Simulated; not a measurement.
Related cells compared by their band gap.

Cell A: SrTiO3 (cubic perovskite, Pm-3m), 5 atoms in the cell; spin state with PBE: run without spin, k-point mesh 10×10×10 on the run's own vectors.
```
SrTiO3
1.0
    3.93642     0.00000     0.00000
    0.00000     3.93642     0.00000
    0.00000     0.00000     3.93642
Sr Ti O
1 1 3
Direct
  0.00000   0.00000   0.00000
  0.50000   0.50000   0.50000
  0.50000   0.00000   0.50000
  0.00000   0.50000   0.50000
  0.50000   0.50000   0.00000
```

Cell B: SrTiO3 (I4/mcm), 10 atoms in the cell; this is a cell whose start was taken from, or built on, an entry of a structure database, and that this text hasn't matched to a measured one; spin state with PBE: run without spin, k-point mesh 10×10×10 on the run's own vectors.
```yaml
crystal:
  lattice:
    - [5.55545, 0.00000, 0.00000]
    - [0.00000, 5.55545, 0.00000]
    - [-2.77773, -2.77773, 3.94633]
  atoms:
    - { symbol: Sr, position: [0.25000, 0.75000, 0.50000] }
    - { symbol: Sr, position: [0.75000, 0.25000, 0.50000] }
    - { symbol: O, position: [0.25000, 0.25000, 0.50000] }
    - { symbol: O, position: [0.75000, 0.75000, 0.50000] }
    - { symbol: Ti, position: [0.00000, 0.00000, 0.00000] }
    - { symbol: Ti, position: [0.50000, 0.50000, 0.00000] }
    - { symbol: O, position: [0.22832, 0.72832, 0.00000] }
    - { symbol: O, position: [0.27168, 0.22832, 0.00000] }
    - { symbol: O, position: [0.77168, 0.27168, 0.00000] }
    - { symbol: O, position: [0.72832, 0.77168, 0.00000] }
```

Computed with an electronic-structure code (plane waves, PAW), the program's default PAW set, cutoff 420 eV, 500 eV for r2SCAN. The structures are at rest with PBE; other levels are single points on them. Neutral cells; Fermi-Dirac smearing of at most 0.05 eV in the solids, energies taken to zero width. The lattices are those relaxed with PBE, so at other levels the solids can be strained, which adds to the spread. The structures are the rest points that the relaxations reached, not proven lowest. Spin-orbit coupling is left out. A dispersion term ran beside these levels; it doesn't touch the electrons. Gaps are highest filled to lowest empty Kohn-Sham level on the run's k-point mesh, states of defects and surfaces included; edges off the mesh make the true gap smaller, and under 0.08 eV counts as none; a gap is called direct where the least direct separation is within 0.02 eV of it.

Question: Give the band gap (eV) at the level PBE, cell by cell.

Answer: 
| system | PBE |
|---|---|
| A | 1.84 (indirect) |
| B | 1.92 (direct) |

With PBE the value of B exceeds that of A by 0.08 eV.

Question: And at the other levels?

Answer: 
```json
[
 {"system": "A", "r2SCAN": "2.21 (indirect)"},
 {"system": "B", "r2SCAN": "2.28 (direct)"}
]
```

With r2SCAN the value of B exceeds that of A by 0.07 eV.

The program is an electronic-structure code.
